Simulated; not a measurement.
This concerns the energy of the reaction as written. Reaction: 5/6 cell B → cell A. A negative value means that the right-hand side lies lower.

Cell A: a periodic cell of InAs (zinc blende, F-43m) with one planar defect parallel to (111) (a thin wurtzite-like lamella: four successive bilayers in hexagonal stacking), composition In10As10, 16.6 Å² in cross-section and 35.8 Å long, its in-plane vectors held at the host's; spin state with PBE: run without spin, k-point mesh 8×8×1.
```yaml
crystal:
  lattice:
    - [4.37457, 0.00000, 0.00000]
    - [-2.18729, 3.78849, 0.00000]
    - [0.00000, 0.00000, 35.75868]
  atoms:
    - { symbol: In, position: [0.00000, 0.00000, 0.00020] }
    - { symbol: As, position: [0.00000, 0.00000, 0.07511] }
    - { symbol: In, position: [0.33333, 0.66667, 0.10007] }
    - { symbol: As, position: [0.33333, 0.66667, 0.17499] }
    - { symbol: In, position: [0.66667, 0.33333, 0.19994] }
    - { symbol: As, position: [0.66667, 0.33333, 0.27486] }
    - { symbol: In, position: [0.00000, 0.00000, 0.29981] }
    - { symbol: As, position: [0.00000, 0.00000, 0.37474] }
    - { symbol: In, position: [0.33333, 0.66667, 0.39968] }
    - { symbol: As, position: [0.33333, 0.66667, 0.47459] }
    - { symbol: In, position: [0.66667, 0.33333, 0.49966] }
    - { symbol: As, position: [0.66667, 0.33333, 0.57484] }
    - { symbol: In, position: [0.33333, 0.66667, 0.59990] }
    - { symbol: As, position: [0.33333, 0.66667, 0.67501] }
    - { symbol: In, position: [0.66667, 0.33333, 0.70009] }
    - { symbol: As, position: [0.66667, 0.33333, 0.77520] }
    - { symbol: In, position: [0.33333, 0.66667, 0.80028] }
    - { symbol: As, position: [0.33333, 0.66667, 0.87542] }
    - { symbol: In, position: [0.66667, 0.33333, 0.90037] }
    - { symbol: As, position: [0.66667, 0.33333, 0.97524] }
```

Cell B: a periodic cell of InAs (zinc blende, F-43m) with two planar defects parallel to (111) (coherent twin boundary), composition In12As12, 16.6 Å² in cross-section and 42.9 Å long, its in-plane vectors held at the host's; spin state with PBE: run without spin, k-point mesh 8×8×1.
```yaml
crystal:
  lattice:
    - [4.37457, 0.00000, 0.00000]
    - [-2.18729, 3.78849, 0.00000]
    - [0.00000, 0.00000, 42.87589]
  atoms:
    - { symbol: In, position: [0.00000, 0.00000, 0.00012] }
    - { symbol: As, position: [0.00000, 0.00000, 0.06256] }
    - { symbol: In, position: [0.33333, 0.66667, 0.08337] }
    - { symbol: As, position: [0.33333, 0.66667, 0.14585] }
    - { symbol: In, position: [0.66667, 0.33333, 0.16666] }
    - { symbol: As, position: [0.66667, 0.33333, 0.22914] }
    - { symbol: In, position: [0.00000, 0.00000, 0.24996] }
    - { symbol: As, position: [0.00000, 0.00000, 0.31244] }
    - { symbol: In, position: [0.33333, 0.66667, 0.33324] }
    - { symbol: As, position: [0.33333, 0.66667, 0.39570] }
    - { symbol: In, position: [0.66667, 0.33333, 0.41662] }
    - { symbol: As, position: [0.66667, 0.33333, 0.47933] }
    - { symbol: In, position: [0.33333, 0.66667, 0.50012] }
    - { symbol: As, position: [0.33333, 0.66667, 0.56256] }
    - { symbol: In, position: [0.00000, 0.00000, 0.58337] }
    - { symbol: As, position: [0.00000, 0.00000, 0.64585] }
    - { symbol: In, position: [0.66667, 0.33333, 0.66666] }
    - { symbol: As, position: [0.66667, 0.33333, 0.72914] }
    - { symbol: In, position: [0.33333, 0.66667, 0.74996] }
    - { symbol: As, position: [0.33333, 0.66667, 0.81244] }
    - { symbol: In, position: [0.00000, 0.00000, 0.83324] }
    - { symbol: As, position: [0.00000, 0.00000, 0.89570] }
    - { symbol: In, position: [0.66667, 0.33333, 0.91662] }
    - { symbol: As, position: [0.66667, 0.33333, 0.97933] }
```

Plane-wave PAW calculations with the program, its default PAW set, cutoff 420 eV, 500 eV for r2SCAN. The structures are at rest with PBE, within the held lattices; other levels are single points on them. HSE06 runs on coarser k-point meshes, mended by the PBE difference between the two meshes. Neutral cells; Fermi-Dirac smearing of at most 0.05 eV in the solids, energies taken to zero width. The lattices are those relaxed with PBE, so at other levels the solids can be strained, which adds to the spread. Larger cells are relaxed from a start prepared with the learned potential CHGNet till forces fall under 0.03 eV/Å, which some starts already meet. A dispersion term (D3(BJ), or D4 for r2SCAN) was computed beside these levels and is taken off wherever the name lacks it. No zero-point or thermal terms. Cells are local rest points, mostly with their start's symmetry. The runs are scalar-relativistic, without spin-orbit coupling. No correction for cell size. Cell A has symmetry P3m1 within 0.02 Å and got no random move, so less symmetric positions, which may lie lower, weren't tried. Cell B has symmetry P6₃mc within 0.02 Å and got no random move, so less symmetric positions, which may lie lower, weren't tried.

Levels: PBE, LDA, RPBE, r2SCAN, HSE06, HSE06+D3(BJ).

Question: Is the change downhill, uphill or too close to call (within 0.05 eV of zero) at each level?

Answer: too close to call: PBE (0.04), LDA (0.05), RPBE (0.03), r2SCAN (0.04), HSE06 (0.04); uphill: HSE06+D3(BJ) (0.06) (values in eV; within 0.05 eV of zero counts as too close to call). The levels shown span only 0.03 eV, too little to tell them apart.
